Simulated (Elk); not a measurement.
A self-consistent single point of BeBi₃ (Pm-3m, 4 atoms in the cell) with Elk.

Level of theory: PBE, all-electron FP-LAPW, Elk's shipped species files, default APW+lo basis (Elk).

```xyz
4
Lattice="4.5129 0.0000 0.0000 0.0000 4.5129 0.0000 0.0000 0.0000 4.5129" Properties=species:S:1:pos:R:3 pbc="T T T"
Bi     0.0000     2.2565     2.2565
Bi     2.2565     2.2565     0.0000
Bi     2.2565     0.0000     2.2565
Be     0.0000     0.0000     0.0000
```

Reference input (self-consistent single point, DFT, PBE, all-electron FP-LAPW, Elk's shipped species files, default APW+lo basis): xctype = 20; rgkmax = 7; stype = 1; swidth = 0.00999582 Ha; ngridk = 5 5 5. This run's input differs from it in these lines:

```diff
@@ -14,2 +14,8 @@
   0.00999582
+
+epspot
+  3.7e-09
+
+epsengy
+  3.7e-07
```

Output (repeated stretches shortened):

```
│ Self-consistent loop started │
│ Loop number : 1 │
 total energy                :     -64780.9536181
│ Loop number : 2 │
 total energy                :     -64781.0073073
RMS change in Kohn-Sham potential (target) :    3.668449609     (  0.3700000000E-08)
Absolute change in total energy (target)   :   0.5368915655E-01 (  0.3700000000E-06)
│ Loop number : 3 │
 total energy                :     -64773.1225834
RMS change in Kohn-Sham potential (target) :    2.434360176     (  0.3700000000E-08)
Absolute change in total energy (target)   :    7.871301554     (  0.3700000000E-06)
│ Loop number : 4 │
   [... lines left out ...]
Absolute change in total energy (target)   :   0.1738466381E-05 (  0.3700000000E-06)
│ Loop number : 198 │
 total energy                :     -64759.7660229
RMS change in Kohn-Sham potential (target) :   0.7356236900E-08 (  0.3700000000E-08)
Absolute change in total energy (target)   :   0.4940084182E-06 (  0.3700000000E-06)
│ Loop number : 199 │
 total energy                :     -64759.7660310
RMS change in Kohn-Sham potential (target) :   0.8491891720E-08 (  0.3700000000E-08)
Absolute change in total energy (target)   :   0.7890965207E-05 (  0.3700000000E-06)
│ Loop number : 200 │
Reached self-consistent loops maximum

Energies :
 Fermi                       :     0.318693798335
 total energy                :     -64759.7660232

Density of states at Fermi energy :    56.01762159
 (states/Hartree/unit cell)

Estimated indirect band gap :   0.7335117560E-02
 from k-point      5 to k-point      2
Estimated direct band gap   :   0.2925268808E-01
 at k-point      4

Charges :
 core                        :    206.0000000
 valence                     :    47.00000000
 interstitial                :    6.427567227
 muffin-tins (core leakage)
  species :    1 (Bi)
   atom    1                 :    81.33430240     (  0.6908491449E-03)
   atom    2                 :    81.33430240     (  0.6908491449E-03)
   atom    3                 :    81.33430240     (  0.6908491449E-03)
  species :    2 (Be)
   atom    1                 :    2.569525561     (  0.1077851581E-02)
 total in muffin-tins        :    246.5724328
 total calculated charge     :    252.9951286
 total charge                :    253.0000000
 error                       :   0.4871385238E-02

│ Self-consistent loop stopped │
```

The run ended unconverged after 200 iterations. The band gaps estimated in the log are not real gaps: the run is spin-unpolarised with an odd number of electrons, so the cell is a metal. They are only spacings between the levels sampled on the coarse k-mesh. 

The starting cell was generated: these elements placed on a structure prototype, without a prior relaxation; it need not be a known phase or ordering of this composition. Spin-orbit coupling is off. Values depend on the basis (sphere radii, cutoffs, local orbitals), which need not be converged.

Cost on one core of a shared machine: roughly 2 min.
